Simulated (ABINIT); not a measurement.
# Short convergence ladders for Co (P-3m1, 2 atoms in the cell)

```
CELL_PARAMETERS angstrom
      1.26127    -2.18459     0.00000
      1.26127     2.18459     0.00000
      0.00000     0.00000     4.09035
ATOMIC_POSITIONS crystal
  Co 0.33333 0.66667 0.26222
  Co 0.66667 0.33333 0.75000
```
Moments meant for the start (each program seeds them in its own way; μB, in the order of the atoms Co Co): 2.0 2.0.

Base method: LDA (PW92), norm-conserving pseudopotentials (PseudoDojo nc-sr-04 LDA standard) (plane waves; ABINIT).

Base settings: pseudos = [Co.upf]; ecut = 48 Ha; nsppol = 2; occopt = 3; tsmear = 0.1 eV; ngkpt = 5 5 3; nshiftk = 1; shiftk = 0 0 0; potentials = PseudoDojo nc-sr-04 LDA standard; nband = 25.

The count of work is k-points × plane waves × bands × iterations; it is no time. 

**The plane-wave cutoff**

The mesh stays at the base's, so the ladder's end is converged at best in this setting alone.

Only quantities that move along the ladder and can be compared are tabulated.

The magnetic state is not the same in all runs (site moments differ, or a search went on to a lower state), so steps between rows are not convergence errors alone.

| ecut | free energy less the last step's (meV/atom) | pressure (GPa) | largest difference of a force vector from the last step's (eV/Å) | net moment (μB/atom) | count of work / last |
|---|---|---|---|---|---|
| 17 Ha | 87155.30 | -2849.18 | 1.567 | 0.000 | 0.16 |
| 22 Ha | 30355.75 | -1519.53 | 1.101 | 1.779 | 0.20 |
| 26 Ha | 10730.97 | -759.44 | 0.515 | 1.650 | 0.26 |
| 34 Ha | 778.49 | -121.20 | 0.059 | 1.726 | 0.34 |
| 48 Ha | 1.17 | -22.44 | 0.000 | 1.723 | 0.60 |
| 65 Ha | 0.00 | -22.39 | 0.000 | 1.724 | 1.0 |

Coarsest ecut that holds the pressure within 0.5 GPa of the last step, with all finer ones: 48 Ha; the step before is off by 99 GPa.

Coarsest ecut that holds the free energy within 5 meV/atom of the last step, with all finer ones: 48 Ha; the step before is off by 780 meV/atom.

Coarsest ecut that holds the net moment within 0.02 μB/atom of the last step, with all finer ones: 34 Ha, at 0.34 of the last step's count of work; the step before is off by 0.074 μB/atom.

At the lowest cutoff the pressure lies 2830 GPa under the last step's, the usual sign of Pulay stress in an incomplete plane-wave basis.

**The cutoff for other potential files**

Level: DFT, LDA (PW92), plane waves, PAW (JTH v2.0 LDA PAW).

In this ladder: pseudos = [Co.LDA_PW-JTH.xml]; potentials = JTH v2.0 LDA PAW; pawxcdev = 0. Moved along: pawecutdg.

The mesh stays at the base's, so the ladder's end is converged at best in this setting alone.

Only quantities that move along the ladder and can be compared are tabulated.

| ecut | free energy less the last step's (meV/atom) | pressure (GPa) | largest difference of a force vector from the last step's (eV/Å) | count of work / last |
|---|---|---|---|---|
| 14 Ha | 277.97 | -23.25 | 0.008 | 0.22 |
| 21 Ha | 33.53 | -24.17 | 0.011 | 0.49 |
| 30 Ha | 8.63 | -22.04 | 0.005 | 0.81 |
| 36 Ha | 0.00 | -21.60 | 0.000 | 1.0 |

Coarsest ecut that holds the pressure within 1 GPa of the last step, with all finer ones: 30 Ha; the step before is off by 2.6 GPa.

Coarsest ecut that holds the forces within 0.01 eV/Å: not settled: the last two steps still differ by 0.005 eV/Å, over half the tolerance, so the ladder does not show it.

Coarsest ecut that holds the free energy within 5 meV/atom: not settled: the last two steps still differ by 8.6 meV/atom, over half the tolerance, so the ladder does not show it.

The pressure does not approach the last step's evenly: it lies further off at 21 Ha than at 14 Ha.

On the base run: the starting cell has typed, rounded lattice constants, without a prior relaxation at this level. Its lattice was rescaled by up to half a per cent. One atom was moved a little off its site on purpose. The magnetic order is the one reached from the typed start; others were not searched systematically. In the base run, with a pressure of about -22 GPa the cell is away from its equilibrium volume at this level. Without a gap this mesh is coarse (it stands for a supercell whose shortest vector is 12 Å).
